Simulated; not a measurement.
## LiNbO3: pressure series

Consider LiNbO$_{3}$ in its paraelectric high-temperature phase (space group R-3c, No. 167), not the ferroelectric R3c ground state.

```xyz
10
Lattice="2.5912 1.4960 4.5492 -2.5912 1.4960 4.5492 0.0000 -2.9920 4.5492" Properties=species:S:1:pos:R:3 pbc="T T T"
Li     0.0000     0.0000    10.2357
Li     0.0000     0.0000     3.4119
Nb     0.0000     0.0000     0.0000
Nb     0.0000     0.0000     6.8238
O     -0.6240     1.4960     7.9611
O      0.6240    -1.4960     5.6865
O     -0.9836    -1.2884     7.9611
O      0.9836     1.2884     5.6865
O      1.6076    -0.2076     7.9611
O     -1.6076     0.2076     5.6865
```

Cell and atoms are relaxed at each pressure.

Method: DFT with PBEsol, PAW potentials and a 420 eV plane-wave cutoff, no SOC.

```csv
pressure (GPa),volume per atom (Å³/atom)
-2,10.725
-1,10.652
0,10.581
0.3,10.563
1.5,?
3,10.384
5,10.264
7.5,10.124
10,9.993
```

Task: Fit the third-order Birch–Murnaghan form P(V) = (3B₀/2)[(V₀/V)^(7/3) − (V₀/V)^(5/3)]·[1 + (3/4)(B₀′ − 4)((V₀/V)^(2/3) − 1)] (squares taken in P) to the rows shown and predict the withheld row.

Result: Least squares on the printed values gives V₀ = 10.582 Å³/atom, B₀ = 153 GPa, B₀′ = 4.6; this predicts 10.481 Å³/atom, and the run gives 10.480 Å³/atom, in agreement.

Load acts through the strain it causes; cell and atoms are relaxed under it. The relaxations kept the centrosymmetric R-3c structure, so the fit describes this phase and not the polar R3c one. No other phases were tried under pressure.
